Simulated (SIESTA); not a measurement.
## Several settings converged on a (001) slab of VBr2 (cut from a parent of space group no. 164; 3 atoms in the cell)

```xyz
3
Lattice="3.8350 0.0000 0.0000 -1.9175 3.3212 0.0000 0.0000 0.0000 16.9408" Properties=species:S:1:pos:R:3 pbc="T T T"
V      0.0000     0.0000     8.4704
Br     0.0000     2.2142     9.9408
Br     1.9175     1.1071     7.0000
```
Moments meant for the start (each program seeds them in its own way; μB, in the order of the atoms V Br Br): 2.0 0.0 0.0.

Base method: SIESTA with GGA PBEsol, numerical atomic orbitals DZP, PseudoDojo PBEsol standard norm-conserving potentials (rewritten from UPF to PSML).

Base settings: XC.functional = GGA; XC.authors = PBEsol; potentials = PseudoDojo PBEsol standard; PAO.BasisSize = DZP; PAO.EnergyShift = 0.01 Ry; MeshCutoff = 300 Ry; kgrid.MonkhorstPack = 7 7 1; OccupationFunction = FD; ElectronicTemperature = 50 meV; Spin = polarized.

**The vacuum**

The k-mesh stays at the base's, so the ladder's end is converged at best in this setting alone. It has one point across the layers, too few where neighbouring layers interact, so the energies at 3 and 4 Å are no measure of the layers' binding. SIESTA's orbitals end at a finite radius, so the coupling between layers stops abruptly once they no longer overlap; a plane-wave code may need more vacuum.

Only quantities that move along the ladder and can be compared are tabulated; forces are left out, as grid noise moves with the cell.

```tsv
vacuum between outermost atoms (Å)	free energy less the last step's (meV/atom)	gap on the mesh (eV)
3.0	-114.19	1.076
4.0	-21.93	1.156
5.0	-0.04	1.130
6.0	0.00	1.130
7.0	0.01	1.130
8.0	0.00	1.130
10.0	-0.04	1.130
12.0	0.00	1.130
14.0	-0.02	1.130
17.0	0.01	1.130
20.0	0.00	1.130
25.0	0.00	1.130
30.0	0.00	1.130
```

Smallest vacuum between outermost atoms (Å) that holds the free energy within 2 meV/atom of the last step, with all finer ones: 5.0; the step before is off by 22 meV/atom.

Smallest vacuum between outermost atoms (Å) that holds the gap on the mesh within 0.05 eV of the last step, with all finer ones: 4.0; the step before is off by 0.054 eV.

**The cutoff of the real-space grid**

The k-mesh stays at the base's, so the ladder's end is converged at best in this setting alone.

Only quantities that move along the ladder and can be compared are tabulated.

```csv
MeshCutoff,largest difference of a force vector from the last step's (eV/Å)
150 Ry (158 Ry used),0.003
180 Ry (200 Ry used),0.011
210 Ry (217 Ry used),0.003
255 Ry (257 Ry used),0.005
300 Ry (312 Ry used),0.001
360 Ry (385 Ry used),0.000
450 Ry (555 Ry used),0.003
600 Ry (602 Ry used),0.000
```

Coarsest MeshCutoff that holds the forces within 0.01 eV/Å of the last step, with all finer ones: 210 Ry (217 Ry used); the step before is off by 0.011 eV/Å.

On the base run: the starting cell comes from a database of computed structures (which also holds hypothetical and non-ambient phases and stackings), without a prior relaxation at this level. The slab is cut from that crystal, and its faces are unrelaxed. Its lattice was rescaled by up to half a per cent. With one magnetic atom in the cell only a parallel order is possible. Values carry the incompleteness of an atom-centred basis.

Left out of this page: 1 run of the series outside the window shown, repeating another row's setting, or not comparable.
